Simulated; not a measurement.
A 95-atom cell of O vacancy + Y on the Zr site + Y on the Zr site in polar orthorhombic ZrO2, charge 0, off equilibrium (a step of a relaxation). All values below come from PBE, PAW (plane waves to 420 eV). 2×2×2 shifted k-points, no spin polarisation. The relaxation began from host sites, with small random moves.

```
95
Lattice="10.648 0.000 0.000 0.000 10.196 0.000 0.000 0.000 10.256" Properties=species:S:1:pos:R:3 pbc="T T T"
Y      0.124     1.421     1.222
Y      2.587     1.446     3.931
Zr     2.804     3.745     1.329
Zr     5.161     3.740     3.891
O      1.236     2.756    -0.009
O      1.414     2.760     2.641
O      1.988     0.279     0.587
O      3.386     4.775     3.151
O      3.868     2.386     0.055
O      4.169     2.392     2.603
O      4.595     4.769     0.582
Zr     0.182     1.369     6.497
Zr     2.517     1.353     9.047
Zr     2.830     3.752     6.463
Zr     5.160     3.742     9.027
O      0.732     0.326     8.271
O      1.153     2.768     5.228
O      1.464     2.721     7.747
O      1.875     0.303     5.679
O      3.382     4.777     8.285
O      3.937     2.428     5.261
O      4.114     2.377     7.763
O      4.600     4.786     5.716
Zr     0.152     6.446     1.310
Zr     2.507     6.453     3.894
Zr     2.860     8.824     1.337
Zr     5.155     8.848     3.894
O      0.720     5.453     3.140
O      1.188     7.811     0.056
O      1.460     7.892     2.629
O      1.939     5.418     0.593
O      3.385     9.815     3.118
O      3.878     7.449     0.045
O      4.122     7.459     2.630
O      4.629     9.861     0.578
Zr     0.166     6.445     6.474
Zr     2.507     6.461     9.017
Zr     2.835     8.837     6.458
Zr     5.157     8.846     9.025
O      0.723     5.432     8.278
O      1.201     7.824     5.177
O      1.462     7.827     7.741
O      1.941     5.445     5.711
O      3.388     9.868     8.263
O      3.862     7.468     5.187
O      4.120     7.469     7.745
O      4.601     9.859     5.723
Zr     5.482     1.355     1.337
Zr     7.823     1.388     3.900
Zr     8.146     3.743     1.334
Zr    10.502     3.765     3.889
O      6.067     0.330     3.151
O      6.528     2.721     0.059
O      6.781     2.737     2.619
O      7.261     0.326     0.580
O      8.706     4.783     3.145
O      9.145     2.417     0.018
O      9.424     2.359     2.690
O      9.920     4.772     0.579
Zr     5.489     1.367     6.465
Zr     7.816     1.354     9.021
Zr     8.146     3.741     6.453
Zr    10.476     3.736     9.009
O      6.045     0.332     8.276
O      6.525     2.733     5.189
O      6.776     2.728     7.747
O      7.274     0.329     5.718
O      8.703     4.771     8.271
O      9.161     2.381     5.199
O      9.436     2.376     7.753
O      9.920     4.785     5.718
Zr     5.488     6.451     1.330
Zr     7.804     6.442     3.898
Zr     8.135     8.837     1.308
Zr    10.414     8.740     3.967
O      6.038     5.434     3.142
O      6.532     7.823     0.057
O      6.786     7.823     2.627
O      7.262     5.427     0.586
O      8.772     9.880     3.189
O      9.184     7.463     0.061
O      9.456     7.477     2.626
O      9.880     9.813     0.579
Zr     5.481     6.457     6.462
Zr     7.812     6.446     9.019
Zr     8.137     8.850     6.462
Zr    10.479     8.834     9.024
O      6.044     5.433     8.282
O      6.532     7.829     5.184
O      6.783     7.821     7.750
O      7.262     5.436     5.708
O      8.710     9.859     8.279
O      9.191     7.481     5.176
O      9.447     7.468     7.744
O      9.944     9.855     5.713
```

Problem. Which atoms (counted from 1) feel the largest forces, and how much energy is released by the end of this relaxation?

Solution. 
```
atom     Fx     Fy     Fz  size (eV/Å)
----  -----  -----  -----  -----------
Zr75  -0.48  -1.04   0.42         1.22
O83   -0.15  -0.80  -0.31         0.87
O5     0.50   0.61  -0.33         0.86
O80    0.85   0.05  -0.10         0.86
O30   -0.66   0.25   0.29         0.76
```
Relaxation lowers the energy by 0.69 eV.
